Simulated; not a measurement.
TiN, response to strain

The parent structure is TiN in the rock salt structure (space group Fm-3m, No. 225; relaxed with 0.1 eV smearing).

```
TiN
1.0
    0.00000     2.10227     2.10227
    2.10227     0.00000     2.10227
    2.10227     2.10227     0.00000
Ti N
1 1
Cartesian
  0.00000   0.00000   0.00000
  2.10227   2.10227   2.10227
```

Cartesian axes are those of the cell as printed.

Strains are applied to the cell and any free atomic positions relax; under biaxial strain the out-of-plane vector relaxes too; under stress the whole cell relaxes.

Computed with PBEsol, no spin-orbit coupling.

Notes on the quantities. energy relative to the base: free energy F.

```tsv
variant	shortest interatomic distance	energy relative to the base
base	2.102 Å	0 meV/atom
biaxial strain −2.32 %, plane normal [001], relaxed out of plane	…	+25 meV/atom
biaxial strain +0.93 %, plane normal [001], relaxed out of plane	2.094 Å	…
biaxial strain +1.87 %, plane normal [001], relaxed out of plane	2.087 Å	…
biaxial strain +3.32 %, plane normal [110], relaxed out of plane	2.118 Å	+37 meV/atom
isotropic strain +0.46 %	2.112 Å	+1.6 meV/atom
isotropic strain +2.94 %	2.164 Å	+61 meV/atom
uniaxial strain ε_zz = −0.97 %	2.082 Å	+1.8 meV/atom
uniaxial stress, 2 GPa tension along x	2.101 Å	+0.2 meV/atom
uniaxial stress, 2 GPa compression along x	2.095 Å	+0.2 meV/atom
```

Task: Complete the table.

Result: 
- biaxial strain −2.32 %, plane normal [001], relaxed out of plane, shortest interatomic distance: 2.054 Å
- biaxial strain +0.93 %, plane normal [001], relaxed out of plane, energy relative to the base: +3.5 meV/atom
- biaxial strain +1.87 %, plane normal [001], relaxed out of plane, energy relative to the base: +14 meV/atom

A biaxial case was relaxed in a doubled cell and then solved in the primitive one. Stability under load was not tested beyond the relaxation. The base started in Pnma and relaxed to Fm-3m at this level. All final runs are without spin polarisation. An odd electron count without spin: TiN.
